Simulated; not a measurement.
**Worked example: self-consistent single point of MnSe (P6_3/mmc, 4 atoms in the cell) in the unnamed code**

Method of the run: LDA (PW92), default PAW files made with PBE (plane waves; the unnamed code).

The input file:

Unnamed-code input:
```yaml
# MnSe
crystal:
  lattice:
    - [3.870948, 0.000000, 0.000000]
    - [-1.935474, 3.352339, 0.000000]
    - [0.000000, 0.000000, 5.990327]
  atoms:
    - { symbol: Mn, position: [0.000000, 0.000000, 0.000000], spin: 4.0 }
    - { symbol: Mn, position: [0.000000, 0.000000, 0.500000], spin: 4.0 }
    - { symbol: Se, position: [0.666667, 0.333333, 0.250000] }
    - { symbol: Se, position: [0.333333, 0.666667, 0.750000] }
basis:
  ecutwfc: 30.9 Ry
kpoints:
  mp_grid: { grid: [8, 8, 5] }
hamiltonian:
  xc: lda
  pseudopotentials: { kind: paw }
magnetization:
  spin_polarized: true
scf:
  occupations: { method: fermi_dirac, width: 0.0073 Ry }
output:
  forces: true
  eigenvalues: true
  stress: true
```

Log, with long lists cut:

```
WARN the atoms were moved onto the symmetric positions of the space group found under crystal.symmetry.tolerance 1.0e-5 (fractional …
WARN dft: RAYON_NUM_THREADS=1 ignored (pool sized by the plan → 1); use --threads N
Pseudopotentials: kind: paw
Pseudopotential: Mn, paw, valence charge 15
Pseudopotential: Se, paw, valence charge 16
Crystal: 4 atoms, lattice volume = 77.735 Å³
Basis set: ecut = 420.4159175005146 eV, 1533 PW (Γ)
Bands: 42, of which v1, the nominal top of the filled ones, is band 31 counted from 1 (30 counted from 0)
Symmetry: 24 space group operations
Space group: P63/mmc (ITA 194), of the structure as read, at distance tolerance 4.3e-5 Å
Magnetic group: BNS 194.263 (UNI 1493), of the structure as read, at distance tolerance 4.3e-5 Å
k-points: 30 of 320
PAW frozen core: Mn, regenerated for the run's functional, and the local potential with it
PAW frozen core: Se, regenerated for the run's functional, and the local potential with it
Initial density: superposition of atomic densities (chi_scale 0.1, normalization cell, long waves kept (reshape's long-wave potential 0.00 eV rms))
Starting moments: Σ|m| = 8 μB on 2 of 4 sites
Initial wavefunctions: pseudopotential atomic-orbital guess
Eigensolver: davidson
Functional: x = slater, c = lda
SCF iter   1: F=—  HF=-18450.130167 eV  |F-HF|=—  |Δ(HF+E_count)|=         —  Δρ=7.99e-2 (↑7.99e-2 ↓7.99e-2)  dr2=2.36e1  dr2_m=5.72e-2  M=7.197 μB ∫|m|=7.338 μB  β_m=0.30  ethr=3.10e-3  ⟨swp⟩=5.5  Hψ=8348  notcnv=0  defer=18
Mixer restart at iter 1: flushing history
all-band conjugate gradients solve this SCF's bands
preconditioner: auto → Kerker (q_TF=auto, 2.627 Å⁻¹)
spin=Collinear: Kerker preconditioning applied to the charge; magnetization (m = ρ↑ − ρ↓) channel mixes plain (no charge-response kernel on spin).
SCF iter   2: F=—  HF=-18449.895933 eV  |F-HF|=—  |Δ(HF+E_count)|=   2.34e-1  Δρ=3.29e-2 (↑3.22e-2 ↓3.29e-2)  dr2=5.52e0  dr2_m=1.60e-2  M=7.601 μB ∫|m|=7.640 μB  β_m=0.39  ethr=3.10e-3  ⟨swp⟩=3.0  Hψ=5663  notcnv=0  defer=92
SCF iter   3: F=—  HF=-18449.572710 eV  |F-HF|=—  |Δ(HF+E_count)|=   3.23e-1  Δρ=1.40e-2 (↑1.40e-2 ↓1.38e-2)  dr2=1.07e0  dr2_m=6.77e-3  M=7.870 μB ∫|m|=7.883 μB  β_m=0.59  ethr=3.10e-3  ⟨swp⟩=2.2  Hψ=3760  notcnv=0  defer=93
SCF iter   4: F=—  HF=-18449.132089 eV  |F-HF|=—  |Δ(HF+E_count)|=   4.41e-1  Δρ=1.34e-2 (↑5.68e-3 ↓1.34e-2)  dr2=1.58e-1  dr2_m=2.41e-2  M=8.287 μB ∫|m|=8.294 μB  β_m=0.80  ethr=1.73e-3  ⟨swp⟩=2.8  Hψ=4160  notcnv=0  defer=92
SCF iter   5: F=—  HF=-18449.231870 eV  |F-HF|=—  |Δ(HF+E_count)|=   9.98e-2  Δρ=3.79e-3 (↑3.79e-3 ↓2.58e-3)  dr2=6.10e-3  dr2_m=6.40e-3  M=8.412 μB ∫|m|=8.419 μB  β_m=0.90  ethr=2.54e-4  ⟨swp⟩=2.2  Hψ=4179  notcnv=0  defer=92
SCF iter   6: F=—  HF=-18449.231863 eV  |F-HF|=—  |Δ(HF+E_count)|=   6.83e-6  Δρ=1.46e-3 (↑1.38e-3 ↓1.46e-3)  dr2=2.00e-3  dr2_m=1.14e-3  M=8.407 μB ∫|m|=8.415 μB  β_m=0.71  ethr=9.85e-6  ⟨swp⟩=2.0  Hψ=4455  notcnv=0  defer=92
SCF iter   7: F=—  HF=-18449.228408 eV  |F-HF|=—  |Δ(HF+E_count)|=   3.45e-3  Δρ=7.04e-4 (↑4.41e-4 ↓7.04e-4)  dr2=4.31e-4  dr2_m=1.82e-4  M=8.423 μB ∫|m|=8.430 μB  β_m=0.85  ethr=3.23e-6  ⟨swp⟩=2.0  Hψ=4084  notcnv=0  defer=92
SCF iter   8: F=—  HF=-18449.228376 eV  |F-HF|=—  |Δ(HF+E_count)|=   3.17e-5  Δρ=1.81e-4 (↑1.81e-4 ↓1.63e-4)  dr2=8.80e-5  dr2_m=9.47e-6  M=8.423 μB ∫|m|=8.430 μB  β_m=0.93  ethr=6.95e-7  ⟨swp⟩=1.5  Hψ=2787  notcnv=0  defer=92
SCF iter   9: F=—  HF=-18449.228371 eV  |F-HF|=—  |Δ(HF+E_count)|=   4.92e-6  Δρ=5.44e-5 (↑4.20e-5 ↓5.44e-5)  dr2=1.70e-6  dr2_m=1.34e-6  M=8.423 μB ∫|m|=8.431 μB  β_m=0.96  ethr=1.42e-7  ⟨swp⟩=2.2  Hψ=3305  notcnv=0  defer=92
SCF iter  10: F=—  HF=-18449.228371 eV  |F-HF|=—  |Δ(HF+E_count)|=   1.28e-7  Δρ=1.44e-5 (↑1.44e-5 ↓4.81e-6)  dr2=1.55e-7  dr2_m=3.68e-8  M=8.423 μB ∫|m|=8.431 μB  β_m=0.98  ethr=2.74e-9  ⟨swp⟩=2.1  Hψ=3870  notcnv=0  defer=92
SCF iter  11: F=—  HF=-18449.228371 eV  |F-HF|=—  |Δ(HF+E_count)|=   1.82e-8  Δρ=2.21e-6 (↑1.48e-6 ↓2.21e-6)  dr2=1.10e-8  dr2_m=9.96e-10  M=8.423 μB ∫|m|=8.431 μB  β_m=0.99  ethr=2.51e-10  ⟨swp⟩=2.5  Hψ=4070  notcnv=0  defer=92
SCF iter  12: F=-18449.228371 eV  HF=-18449.228371 eV  |F-HF|=2.44e-10  |Δ(HF+E_count)|=   1.10e-9  Δρ=5.62e-7 (↑3.97e-7 ↓5.62e-7)  dr2=4.78e-10  dr2_m=8.87e-11  M=8.423 μB ∫|m|=8.431 μB  ethr=1.77e-11  ⟨swp⟩=7.4  Hψ=9396  notcnv=0
SCF 1 converged in 12 iterations: F = -18449.228371 eV  dr2 = 4.78e-10
WARN: an SCF from antiferromagnetic starting moments (-4.00, 4.00, 0.00, 0.00 Bohr magnetons, atom by atom) was not made, by what the run has read of turns of …
SCF converged after 12 iterations
Magnetization: 8.4232 μB (35.2116 up, 26.7884 down)
Absolute magnetization: 8.4243 μB (∫|ρ↑−ρ↓|, with the PAW one-centre terms)
Spin contamination: 0.1065 ħ² per cell (⟨S²⟩ above its minimum at these occupations)
Per-site moments (μB) at R_I (Å): [(3.855552526036057, 1.1097320902197778), (3.855552526036057, 1.1097320902197776), (0.0714381332368248, 1.1097320902197778), (0.07143813323682463, 1.1097320902197776)]
Free energy (F): -18449.228371 eV
Harris-Foulkes:  -18449.228371 eV  (|F-HF|=2.44e-10)
Internal energy: -18449.130845 eV  (E = F + TS)
E sigma→0 (E₀):  -18449.179608 eV
Entropy (-TS):   -0.097526 eV (-24.382 meV/atom)
Fermi energy:    11.174398 eV
--- Per-component energies (eV) ---
  E_band       = -1285.122558
  E_kinetic    = 840.175331
  E_local      = -8789.299747  (includes V_loc(G=0)·N_el)
  E_nonlocal   = -667.749127
  E_hartree    = 4001.177781
  E_xc         = -427.675546
  E_vxc        = -480.719428  (∫ρ·V_xc dr)
  E_paw        = -6151.232553  (= ΣΔE_a)
  E_vpaw       = -189.884984  (= ΣTr[D̂ρ^β])
  E_aug_tail   = -0.001154  (compensation charges beyond the density's cutoff)
  E_ewald      = -7259.728461
  E_core_change = 5.202631  (= ΣΔE_core)
  E_smearing   = -0.097526  (= −TS)
  E_closure    = -0.000000  (closes the sum)
  Σ components = -18449.228371   (vs F -18449.228371, Δ=0.00e0)
--- Forces (eV/Å), atoms counted from 1 ---
  atom   1  Mn    -0.00000000    -0.00000000     0.00000000
   [... zero for the other atoms too ...]
  max |Σ_I F_I| component: 4.63e-18 eV/Å
--- Stress (GPa, compression-positive) ---
       -8.719321      -0.000000      -0.000000
       -0.000000      -8.719321      -0.000000
       -0.000000      -0.000000      -9.688663
  P = ⅓ Tr σ = -9.0424 GPa (-90.424 kbar)
  The stress holds the Pulay correction. Without it, at fixed plane waves, as pw.x and ABINIT print it: P = -9.0791 GPa
--- Band table (eV; the first three rows and the last of 60) ---
  k-point 0 ↑: bands = ["-69.5286", "-69.5243", "-38.7093", "-38.7093", "-38.7042", "-38.7042", "-38.5315", "-38.4752", "-37.0866", "-37.0866", "-37.0857", "-37.0857", "-37.0762", "-37.0762", "-37.0745", "-37.0745", "-37.0664", "-37.0660", [...]
  k-point 1 ↑: bands = ["-69.5282", "-69.5247", "-38.7088", "-38.7088", "-38.7047", "-38.7047", "-38.5261", "-38.4806", "-37.0865", "-37.0865", "-37.0857", "-37.0857", "-37.0760", "-37.0760", "-37.0747", "-37.0747", "-37.0664", "-37.0661", [...]
  k-point 2 ↑: bands = ["-69.5271", "-69.5258", "-38.7076", "-38.7076", "-38.7060", "-38.7060", "-38.5121", "-38.4947", "-37.0863", "-37.0863", "-37.0860", "-37.0860", "-37.0756", "-37.0756", "-37.0751", "-37.0751", "-37.0663", "-37.0662", [...]
  k-point 29 ↓: bands = ["-65.5065", "-65.5049", "-37.0708", "-37.0707", "-37.0705", "-37.0705", "-37.0570", "-37.0569", "-37.0567", "-37.0565", "-37.0475", "-37.0475", "-34.7524", "-34.7510", "-34.7501", "-34.7486", "-34.6831", "-34.6624", [...]
```

The run converged in 12 iterations.

The starting cell comes from a database of computed structures (which also holds hypothetical and non-ambient phases and stackings), without a prior relaxation at this level. Its lattice was rescaled by up to half a per cent. The magnetic order is the one reached from the typed start; others were not searched systematically. The program warned that, by what it read of turns of the moments, another magnetic order lies lower. With a pressure of about -9 GPa the cell is away from its equilibrium volume at this level. The unnamed code's pressure includes its estimate of the finite-basis (Pulay) stress.
